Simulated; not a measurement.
Consider a (11-20) superlattice of 7 layers of InP and 7 of CdSe (both in the wurtzite type), in-plane lattice that of CdSe; the cell holds In14P14Cd14Se14 (InP held in this type, which need not be the stable form).

Levels used, each named beside its values: PBE (plane waves to 420 eV, PAW); HSE06 (plane waves to 420 eV, PAW). Geometries and values that name no level are of the first. No spin–orbit coupling; PBE gaps are too small against experiment. Its k-point mesh 3×4×1, Fermi–Dirac width 0.01 eV. HSE06 ran on meshes of its own (2×3×1); its edges and gaps are taken over the mesh and over extra points off it, mostly where PBE has its edges.

Q: Predict its period and gap.

A: The period is 29.71 Å, the in-plane lattice vector is 7.591 Å and the strain of bulk InP held on this lattice, in plane and along the normal comes out as +4.19 and +3.66 %, then -2.31 %. The PBE gap of the superlattice over the mesh and listed points off it is 0.24 eV and the HSE06 gap of the superlattice over the mesh and listed points off it comes out as 1.00 eV.
